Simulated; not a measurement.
The parent structure is CdSiP2 in the chalcopyrite structure (space group I-42d, No. 122; a = 5.724 Å, c = 10.582 Å). Axes: x, y, z lie along a, b, c of the conventional cell.

(Cell as relaxed with PBE.)

Levels (PAW): PBE (420 eV, no spin-orbit coupling); PBEsol (420 eV, scalar-relativistic without spin-orbit coupling).

Each level relaxes its own structure.

```json
[
 {"base": "volume per atom", "PBE": "21.67 Å³", "PBEsol": "20.91 Å³"},
 {"base": "lattice parameter a", "PBE": "10.817 bohr", "PBEsol": "10.666 bohr"},
 {"base": "band gap", "PBE": "1.42 eV", "PBEsol": "1.24 eV"}
]
```

Perturbation: tensor shear ε_yz = −2.13 % (engineering shear γ = -0.0426); the atoms relax in the strained cell.

| quantity | PBE | PBEsol |
|---|---|---|
| stress (xx, yy, zz, yz, xz, xy; compression positive) | (-0.01, 0.03, 0.01, 2.26, 0.00, 0.00) GPa | [?] |
| valence-band top at Γ (three highest levels, from the VBM) | 0.00, -0.34, -0.40 eV | [?] |
| electron mass | 0.69 mₑ along z, 0.28 mₑ across (at Γ) | [?] |
| energy relative to the base (free energy F) | +6.5 meV/atom | [?] |

Task: Given the PBE results, estimate those of PBEsol.

Result: 
- stress (xx, yy, zz, yz, xz, xy; compression positive), PBEsol: (-0.01, 0.02, 0.01, 2.31, 0.00, 0.00) GPa
- valence-band top at Γ (three highest levels, from the VBM), PBEsol: 0.00, -0.35, -0.42 eV
- electron mass, PBEsol: 0.71 mₑ along z, 0.27 mₑ across (at Γ)
- energy relative to the base (free energy F), PBEsol: +6.4 meV/atom

The two differ in detail. Neither level is exact; PBEsol is the comparison here, not a measurement.

Masses are band curvatures over ±0.01 Å⁻¹ around the edge. Whether these cells are dynamically stable was not tested.
